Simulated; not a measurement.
```xyz
24
Lattice="4.6864 0.0000 0.0000 0.0000 6.6274 0.0000 0.0000 0.0000 27.9343" Properties=species:S:1:pos:R:3 pbc="T T T"
Mg     0.0000    -0.1002     0.0603
Te     2.3432     1.4375     0.0457
Mg     2.3432     3.2135     2.2027
Te     0.0000     4.7511     2.2173
Ag     0.0000    -0.1499     4.3437
I      2.3432     1.6351     4.5998
Ag     2.3432     3.3983     6.9100
I      0.0000     5.0411     6.8909
Ag     0.0000     0.0560     9.2398
I      2.3432     1.7148     9.2356
Ag     2.3432     3.3684    11.5807
I      0.0000     5.0272    11.5839
Ag     0.0000     0.0548    13.9289
I      2.3432     1.7127    13.9251
Ag     2.3432     3.3685    16.2683
I      0.0000     5.0264    16.2721
Ag     0.0000     0.0547    18.6166
I      2.3432     1.7135    18.6133
Ag     2.3432     3.3697    20.9574
I      0.0000     5.0285    20.9616
Ag     0.0000     0.0846    23.2872
I      2.3432     1.7274    23.3064
Ag     2.3432     3.1638    25.8536
I      0.0000     4.9488    25.5974
```

These are PBE (plane waves to 420 eV, PAW) values and carry that method's errors. Spin–orbit coupling is left out; with elements this heavy it can move edges by tenths of an eV. Its k-point mesh 5×4×1, Fermi–Dirac width 0.01 eV.

Problem. This cell holds two materials in layers. Name them, and give its gap.

Solution. A (110) superlattice of 2 layers of MgTe and 10 of AgI (both in the zinc blende type), in-plane lattice that of AgI; the cell holds Mg2Te2Ag10I10 (MgTe and AgI held in this type, which need not be the stable form).
The strain of bulk MgTe held on this lattice, in plane and along the normal comes out as +1.81 %, then -1.52 % and the PBE gap of the superlattice over the mesh and listed points off it comes out as 1.45 eV.
